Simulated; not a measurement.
ZrS2: response to strain

Take ZrS2 in the CdI2 type structure (space group P-3m1, No. 164; layered, stacked along the Cartesian z axis) as the base.

```xyz
3
Lattice="3.6348 0.0000 0.0000 -1.8174 3.1478 0.0000 0.0000 0.0000 5.7197" Properties=species:S:1:pos:R:3 pbc="T T T"
Zr     0.0000     0.0000     0.0000
S      0.0000     2.0986     1.4604
S      1.8174     1.0493     4.2592
```

Cartesian axes are those of the cell as printed.

Strains are applied to the cell and any free atomic positions relax; under stress the whole cell relaxes.

The values are results of PBE-D3(BJ) (PAW, no spin-orbit coupling), not measurements.

Candidates:
(a) uniaxial strain ε_zz = −1.30 %
(b) uniaxial strain ε_xx = +1.92 %
(c) uniaxial strain ε_zz = +5.84 %
(d) isotropic strain −0.27 %
(e) uniaxial stress, 8 GPa compression along z

Base values:

```
Item        Value
--------  -------
Band gap  0.66 eV
```

Question: Order them by band gap, lowest first.

Answer: (e) uniaxial stress, 8 GPa compression along z (0.25 eV), (a) uniaxial strain ε_zz = −1.30 % (0.59 eV), (d) isotropic strain −0.27 % (0.62 eV), (b) uniaxial strain ε_xx = +1.92 % (0.71 eV), (c) uniaxial strain ε_zz = +5.84 % (0.91 eV)

Gaps are Kohn–Sham eigenvalue differences; semilocal functionals usually give less than the measured gap. Beyond what the load breaks, stability against distortions was not tested. The zero or small gap of ZrS2 under uniaxial stress, 8 GPa compression along z can change with the level of theory.
